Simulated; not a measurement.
Step 1 of the relaxation of Pb on the Bi site in Bi2Te3, charge −1: positions (Å) and forces (eV/Å). Method: PBE-D3(BJ), PAW (plane waves to 420 eV). 2×2×1 Γ-centred k-points, no spin polarisation. The relaxation began from host sites, with small random moves.

```
135
Lattice="13.1622 0.0000 0.0000 -6.5811 11.3988 0.0000 0.0000 0.0000 30.2792" Properties=species:S:1:pos:R:3:forces:R:3 pbc="T T T"
Pb    -0.0162    -0.0373    12.0715   -0.0281    0.2040    0.2336
Bi     0.0040    -0.0050    18.1573   -0.0360    0.0107   -0.0091
Bi    -0.0024     2.5354     2.0309    0.0415    0.0054   -0.0034
Bi     0.0048     2.5374     8.0768    0.0357   -0.0699    0.0496
Bi     2.1974     1.2608    22.2028   -0.0134    0.0422    0.0315
Bi     2.1907     1.2735    28.2517    0.0205   -0.0351    0.0200
Te     0.0022     0.0035     0.0080   -0.0138    0.0084   -0.0272
Te    -0.0022    -0.0078     6.3328    0.0026    0.0355    0.0128
Te    -0.0039     0.0039    23.9496    0.0314   -0.0076   -0.0248
Te    -0.0070     2.5777    13.8888    0.0152    0.0347   -0.2032
Te     0.0005     2.5274    20.1791    0.0089    0.0110    0.0436
Te    -0.0048     2.5333    26.5304    0.0068    0.0267   -0.0390
Te     2.2004     1.2651     3.7622   -0.0322    0.0031   -0.0090
Te     2.2112     1.2270    10.1347    0.0760    0.2014   -0.3567
Te     2.1984     1.2670    16.4374   -0.0367    0.0016   -0.0853
Bi    -2.1990     3.8054    12.1199    0.1868   -0.1134    0.1058
Bi    -2.2023     3.8021    18.1630    0.0861   -0.0062   -0.0501
Bi    -2.1876     6.3392     2.0237   -0.0601   -0.0367   -0.0109
Bi    -2.1985     6.3388     8.0661   -0.0167   -0.0404    0.0403
Bi    -0.0034     5.0744    22.2086    0.0199   -0.0190   -0.0274
Bi    -0.0011     5.0694    28.2650   -0.0064   -0.0003   -0.0121
Te    -2.1853     3.8023    -0.0018   -0.0291   -0.0201   -0.0066
Te    -2.1863     3.8018     6.3320    0.0082   -0.0030    0.0161
Te    -2.1989     3.7924    23.9410    0.0202    0.0439    0.0260
Te    -2.1879     6.3382    13.8453   -0.0481    0.0021    0.0362
Te    -2.1876     6.3357    20.1802   -0.0460   -0.0188    0.0887
Te    -2.1981     6.3405    26.5223    0.0232   -0.0399   -0.0217
Te    -0.0012     5.0747     3.7588    0.0055   -0.0286    0.0198
Te    -0.0043     5.0702    10.0863    0.0251    0.0005    0.0017
Te    -0.0032     5.0646    16.4215    0.0205    0.0314    0.0987
Bi    -4.3836     7.5917    12.1124   -0.0409    0.2126    0.1316
Bi    -4.3842     7.6056    18.1690    0.0111   -0.0266   -0.0462
Bi    -4.3961    10.1303     2.0234    0.0507    0.0359   -0.0230
Bi    -4.3908    10.1280     8.0634   -0.0542    0.0304    0.1049
Bi    -2.1889     8.8664    22.2010    0.0045    0.0082    0.0141
Bi    -2.1875     8.8649    28.2502   -0.0424    0.0181    0.0640
Te    -4.3909     7.6073    -0.0017    0.0184   -0.0243   -0.0155
Te    -4.3875     7.5932     6.3300    0.0142    0.0204   -0.0250
Te    -4.3888     7.5961    23.9341    0.0132    0.0166    0.0148
Te    -4.4305    10.1093    13.8843    0.3540   -0.0539   -0.1491
Te    -4.3911    10.1241    20.1850    0.0082    0.0322    0.0343
Te    -4.3787    10.1330    26.5205   -0.0306   -0.0018    0.0071
Te    -2.1926     8.8634     3.7477   -0.0152    0.0095    0.0494
Te    -2.2017     8.8653    10.0890    0.0375   -0.0028   -0.0143
Te    -2.2018     8.8678    16.4264    0.0531   -0.0147    0.0322
Bi     4.3948    -0.0051    12.1150   -0.2715   -0.0994    0.1702
Bi     4.3817     0.0007    18.1567    0.0456   -0.0461    0.0067
Bi     4.3936     2.5283     2.0269   -0.0119   -0.0003   -0.0258
Bi     4.3889     2.5387     8.0774   -0.0601   -0.0578    0.1123
Bi     6.5885     1.2654    22.2036   -0.0401   -0.0077   -0.0027
Bi     6.5782     1.2621    28.2494    0.0052    0.0562    0.0384
Te     4.3888     0.0028    -0.0084   -0.0021   -0.0115    0.0149
Te     4.3854    -0.0087     6.3381   -0.0298    0.0162   -0.0123
Te     4.3866     0.0070    23.9481    0.0155   -0.0324   -0.0438
Te     4.3953     2.5290    13.8479   -0.0397    0.0092   -0.0095
Te     4.3953     2.5287    20.1863   -0.0272    0.0188    0.0448
Te     4.3799     2.5358    26.5187    0.0238    0.0034    0.0054
Te     6.5754     1.2597     3.7547    0.0381    0.0223    0.0078
Te     6.5787     1.2579    10.0938    0.0136    0.0392   -0.0625
Te     6.5805     1.2745    16.4339    0.0118   -0.0405   -0.0030
Bi     2.1917     3.8073    12.1198   -0.1611   -0.1358    0.1312
Bi     2.1958     3.7931    18.1695   -0.0412    0.0753   -0.0493
Bi     2.1892     6.3264     2.0272    0.0415    0.0292    0.0035
Bi     2.2004     6.3387     8.0698   -0.0095   -0.0425    0.0238
Bi     4.3879     5.0749    22.2103   -0.0078   -0.0287   -0.0436
Bi     4.3825     5.0737    28.2569    0.0219   -0.0203   -0.0054
Te     2.1890     3.7972    -0.0073    0.0119    0.0155    0.0199
Te     2.2007     3.7980     6.3422    0.0119    0.0429   -0.0463
Te     2.1968     3.8079    23.9408   -0.0268   -0.0466   -0.0168
Te     2.2022     6.3347    13.8516   -0.0791   -0.0192    0.0012
Te     2.1920     6.3372    20.1937    0.0201   -0.0267    0.0429
Te     2.1863     6.3370    26.5201    0.0186   -0.0314   -0.0141
Te     4.3946     5.0647     3.7512   -0.0301    0.0027    0.0335
Te     4.3891     5.0628    10.0848    0.0252   -0.0264   -0.0701
Te     4.3919     5.0696    16.4228   -0.0304   -0.0269    0.0216
Bi    -0.0081     7.5981    12.1193    0.0637    0.0105    0.0153
Bi     0.0078     7.6030    18.1658   -0.0402   -0.0396   -0.1165
Bi    -0.0025    10.1243     2.0259    0.0260    0.0467   -0.0248
Bi    -0.0019    10.1391     8.0650    0.0216   -0.0180    0.0458
Bi     2.1955     8.8744    22.2100   -0.0471   -0.0405   -0.0567
Bi     2.1925     8.8606    28.2494    0.0144    0.0202    0.0596
Te     0.0062     7.6026     0.0056   -0.0151   -0.0205   -0.0307
Te    -0.0047     7.5979     6.3443    0.0236    0.0161   -0.0378
Te    -0.0048     7.5953    23.9490    0.0089    0.0287   -0.0158
Te    -0.0040    10.1391    13.8452    0.0639   -0.0397    0.0304
Te     0.0077    10.1299    20.1820   -0.0231    0.0451    0.0886
Te     0.0012    10.1330    26.5317    0.0050   -0.0145   -0.0903
Te     2.1950     8.8695     3.7644   -0.0008   -0.0298   -0.0321
Te     2.1880     8.8589    10.0917    0.0080    0.0254   -0.0172
Te     2.1960     8.8685    16.4380   -0.0294   -0.0079   -0.0114
Bi     8.7755    -0.0053    12.1228    0.1614   -0.0704    0.0420
Bi     8.7834     0.0011    18.1660   -0.0152   -0.0083   -0.0337
Bi     8.7779     2.5415     2.0229   -0.0349   -0.0268   -0.0066
Bi     8.7792     2.5285     8.0642    0.0792   -0.0074    0.1347
Bi    10.9735     1.2740    22.2081   -0.0031   -0.0308   -0.0292
Bi    10.9649     1.2591    28.2531   -0.0200    0.0221    0.0180
Te     8.7822    -0.0017    -0.0049   -0.0338    0.0001    0.0086
Te     8.7817    -0.0042     6.3328   -0.0447    0.0042   -0.0240
Te     8.7772     0.0012    23.9339    0.0110    0.0197    0.0563
Te     8.7796     2.5255    13.8484   -0.0366    0.0256    0.0001
Te     8.7769     2.5364    20.1942   -0.0155   -0.0106   -0.0045
Te     8.7777     2.5354    26.5146   -0.0030   -0.0011    0.0344
Te    10.9712     1.2745     3.7595   -0.0134   -0.0273    0.0088
Te    11.0014     1.3110    10.0698   -0.2773   -0.0602   -0.1210
Te    10.9702     1.2624    16.4220    0.0176    0.0041    0.0000
Bi     6.5740     3.7941    12.1147    0.0388    0.0102   -0.0081
Bi     6.5724     3.8019    18.1645    0.0325    0.0086   -0.0086
Bi     6.5733     6.3369     2.0209    0.0341   -0.0392   -0.0242
Bi     6.5876     6.3384     8.0729   -0.0071    0.0035    0.1254
Bi     8.7714     5.0578    22.2083    0.0086    0.0378   -0.0303
Bi     8.7800     5.0733    28.2554   -0.0384   -0.0225    0.0096
Te     6.5801     3.7907     0.0005    0.0054    0.0348   -0.0273
Te     6.5875     3.7998     6.3304   -0.0439    0.0156   -0.0101
Te     6.5796     3.8009    23.9512    0.0049   -0.0097   -0.0348
Te     6.5823     6.3330    13.8405    0.0235   -0.0513    0.0329
Te     6.5749     6.3279    20.1816    0.0223    0.0267    0.0573
Te     6.5811     6.3417    26.5229    0.0028   -0.0120    0.0180
Te     8.7669     5.0619     3.7576    0.0313    0.0370   -0.0181
Te     8.7705     5.0736    10.0957   -0.0238   -0.0535   -0.1103
Te     8.7781     5.0623    16.4372   -0.0323    0.0278   -0.0216
Bi     4.3909     7.5943    12.1222   -0.0620    0.1141    0.0557
Bi     4.3896     7.5959    18.1555   -0.0094    0.0315    0.0082
Bi     4.3851    10.1408     2.0241   -0.0078   -0.0189   -0.0006
Bi     4.3857    10.1242     8.0669    0.0375    0.0641    0.1147
Bi     6.5745     8.8669    22.2146    0.0321    0.0040   -0.0356
Bi     6.5786     8.8732    28.2610    0.0269   -0.0181   -0.0090
Te     4.3864     7.5942    -0.0074   -0.0072    0.0350    0.0194
Te     4.3959     7.5982     6.3395   -0.0283    0.0087   -0.0536
Te     4.3872     7.6059    23.9365   -0.0054   -0.0182    0.0619
Te     4.3512    10.0872    13.8656   -0.1023    0.0196   -0.0163
Te     4.3860    10.1346    20.1947    0.0114   -0.0093   -0.0132
Te     4.3831    10.1248    26.5201    0.0114    0.0241   -0.0133
Te     6.5879     8.8657     3.7504   -0.0421    0.0017    0.0375
Te     6.5335     8.8600    10.1291    0.1710   -0.1819   -0.3783
Te     6.5856     8.8611    16.4235   -0.0211    0.0007   -0.0078
```

The cell's energy here lies 0.13 eV above the relaxed end, reached after 6 steps.
